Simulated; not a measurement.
Unnamed-code run on ZrMo₂ (Fd-3m, 6 atoms in the cell): self-consistent single point.

Computed with PBEsol, PAW files made with PBE (plane waves; the unnamed code).

```yaml
crystal:
  lattice:
    - [0.00000, 3.80208, 3.80208]
    - [3.80208, 0.00000, 3.80208]
    - [3.80208, 3.80208, 0.00000]
  atoms:
    - { symbol: Zr, position: [0.25000, 0.25000, 0.25000] }
    - { symbol: Zr, position: [0.00000, 0.00000, 0.00000] }
    - { symbol: Mo, position: [0.62500, 0.12500, 0.62500] }
    - { symbol: Mo, position: [0.62500, 0.62500, 0.62500] }
    - { symbol: Mo, position: [0.12500, 0.62500, 0.62500] }
    - { symbol: Mo, position: [0.62500, 0.62500, 0.12500] }
```

Reference input (self-consistent single point, DFT, LDA (PW92), plane waves, PAW files made with PBE): basis.ecutwfc = 420 eV; kpoints.mp_grid.grid = 5 5 5; hamiltonian.xc = lda; hamiltonian.pseudopotentials = {kind: paw} (the program's default PAW files); scf.occupations.method = fermi_dirac; scf.occupations.width = 0.1 eV. This run's input differs from it in these lines:

Unnamed-code input:
```diff
@@ -17,3 +17,3 @@
 hamiltonian:
-  xc: lda
+  xc: pbesol
   pseudopotentials: { paw: { folder: ./paw }, kind: paw }
```

Log, with long lists cut:

```
SCF iter   1: F=—  HF=-27862.086254 eV  |F-HF|=—  |Δ(HF+E_count)|=         —  Δρ=1.80e-1  dr2=9.90e1  ethr=3.10e-3  ⟨swp⟩=4.8  Hψ=1630  notcnv=0
all-band conjugate gradients solve this SCF's bands
preconditioner: auto → Resta (q_TF=auto, 2.588 Å⁻¹)
SCF iter   2: F=—  HF=-27850.814259 eV  |F-HF|=—  |Δ(HF+E_count)|=    1.13e1  Δρ=8.55e-2  dr2=2.07e1  ethr=3.10e-3  ⟨swp⟩=3.3  Hψ=1045  notcnv=0  defer=1
   [... lines left out ...]
SCF iter   5: F=—  HF=-27848.080773 eV  |F-HF|=—  |Δ(HF+E_count)|=   3.55e-3  Δρ=1.35e-3  dr2=1.94e-3  ethr=2.25e-5  ⟨swp⟩=2.5  Hψ=702  notcnv=0
SCF iter   6: F=—  HF=-27848.080336 eV  |F-HF|=—  |Δ(HF+E_count)|=   4.37e-4  Δρ=1.53e-4  dr2=2.95e-5  ethr=2.43e-6  ⟨swp⟩=2.2  Hψ=702  notcnv=0
SCF iter   7: F=—  HF=-27848.080334 eV  |F-HF|=—  |Δ(HF+E_count)|=   2.25e-6  Δρ=2.38e-5  dr2=5.31e-7  ethr=3.69e-8  ⟨swp⟩=2.1  Hψ=841  notcnv=0
SCF iter   8: F=-27848.080334 eV  HF=-27848.080334 eV  |F-HF|=1.77e-8  |Δ(HF+E_count)|=   9.29e-8  Δρ=4.20e-6  dr2=2.66e-8  ethr=1.25e-10  ⟨swp⟩=7.9  Hψ=2165  notcnv=0
SCF 1 converged in 8 iterations: F = -27848.080334 eV  dr2 = 2.66e-8
Free energy (F): -27848.080334 eV
Internal energy: -27847.956650 eV  (E = F + TS)
E sigma→0 (E₀):  -27848.018492 eV
Entropy (-TS):   -0.123684 eV (-20.614 meV/atom)
Fermi energy:    17.311192 eV
--- Forces (eV/Å), atoms counted from 1 ---
  atom   1  Zr     0.00000000    -0.00000000     0.00000000
   [... zero for the other atoms too ...]
--- Stress (GPa, compression-positive) ---
       -5.312897       0.000000       0.000000
        0.000000      -5.312897      -0.000000
        0.000000      -0.000000      -5.312897
  P = ⅓ Tr σ = -5.3129 GPa (-53.129 kbar)
  The stress holds the Pulay correction. Without it, at fixed plane waves, as pw.x and ABINIT print it: P = -5.3283 GPa
```

The run converged in 8 iterations. Against the reference run the pressure goes from -9.19 to -5.31 GPa.

The starting cell comes from a database of computed structures (which also holds hypothetical and non-ambient phases and stackings), without a prior relaxation at this level. Spin polarisation is off. With a pressure of about -5 GPa the cell is away from its equilibrium volume at this level. The unnamed code's pressure includes its estimate of the finite-basis (Pulay) stress.
